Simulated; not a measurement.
# Response to strain and stress in Ge

Consider Ge in the diamond structure (space group Fd-3m, No. 227).

```
CELL_PARAMETERS angstrom
      0.00000     2.85003     2.85003
      2.85003     0.00000     2.85003
      2.85003     2.85003     0.00000
ATOMIC_POSITIONS crystal
  Ge 0.50000 0.50000 0.50000
  Ge 0.75000 0.75000 0.75000
```

Cartesian axes are those of the cell as printed.

Atoms relax in every strained cell; under biaxial strain the out-of-plane vector relaxes, under stress the whole cell.

Computed with PBE-D3(BJ), without spin-orbit coupling.

Notes on the quantities. energy relative to the base: free energy F.

| case | space group | energy relative to the base | shortest interatomic distance | pressure |
|---|---|---|---|---|
| base | Fd-3m (No. 227) | 0 meV/atom | 2.468 Å | 0.0 GPa |
| biaxial strain −2.41 %, plane normal [001] | I4_1/amd (No. 141) | +11 meV/atom | 2.443 Å | 2.1 GPa |
| biaxial strain −4.50 %, plane normal [110] | Imma (No. 74) | +46 meV/atom | 2.400 Å | 4.7 GPa |
| biaxial strain −0.29 %, plane normal [111] | R-3m (No. 166) | +0.2 meV/atom | 2.463 Å | 0.3 GPa |
| biaxial strain +2.51 %, plane normal [111] | R-3m (No. 166) | +13 meV/atom | 2.477 Å | -2.2 GPa |
| isotropic strain −1.91 % | Fd-3m (No. 227) | +16 meV/atom | 2.421 Å | ? |
| uniaxial strain ε_xx = −0.47 % | I4_1/amd (No. 141) | +0.2 meV/atom | 2.464 Å | ? |
| uniaxial strain ε_zz = +2.55 % | I4_1/amd (No. 141) | +5.0 meV/atom | 2.489 Å | -1.5 GPa |
| 8 GPa uniaxial tension along x | I4_1/amd (No. 141) | +56 meV/atom | 2.519 Å | – |
| tensor shear ε_xz = −1.37 % | Imma (No. 74) | +3.0 meV/atom | 2.459 Å | 0.0 GPa |

What belongs in the blanks?


- isotropic strain −1.91 %, pressure: 4.2 GPa
- uniaxial strain ε_xx = −0.47 %, pressure: 0.3 GPa

At this level unstrained Ge has no gap, though real Ge is a semiconductor. The k-mesh and 0.05 eV smearing of these runs leave anisotropic stresses uncertain by several tenths of a GPa, and small strain energies with them. Relaxations keep the symmetry that start and load share; stability was not tested. The base started in C2/m and relaxed to Fd-3m at this level.
